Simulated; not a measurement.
Take CsSnI3 in the cubic perovskite structure (space group Pm-3m, No. 221; a = 6.271 Å) as the base.

(Cell as relaxed with PBE.)

Levels (PAW): PBE (420 eV, no spin-orbit coupling); PBEsol (420 eV, without spin-orbit coupling).

Each level relaxes its own structure.

```
base                         PBE       PBEsol
-------------------  -----------  -----------
volume per atom         49.33 Å³     46.08 Å³
lattice parameter a  11.851 bohr  11.585 bohr
band gap                 0.45 eV      0.10 eV
```

Now apply this change: full substitution Sn → Sb, then cell and atoms are relaxed.

| quantity | PBE | PBEsol |
|---|---|---|
| lattice parameter a | 11.749 bohr | (withheld) |
| band gap | zero | (withheld) |

### Question
What does PBEsol give?

### Answer

- lattice parameter a, PBEsol: 11.493 bohr
- band gap, PBEsol: zero

PBE's lattice parameter a lies 0.256 bohr above PBEsol's (2.2 %); the two agree on the band gap. Neither level is exact; PBEsol is the comparison here, not a measurement.

Spin-orbit coupling, missing from the scalar runs, can matter with I. Whether these cells are dynamically stable was not tested. As relaxed here, CsSbI3 is a hypothetical phase, not in the database extracts checked. All final runs are without spin polarisation. An odd electron count without spin: CsSbI3. Many cubic perovskites are stable only at high temperature; tilts and polar distortions were not tested. The zero or small gap of CsSnI3 can change with the level of theory.
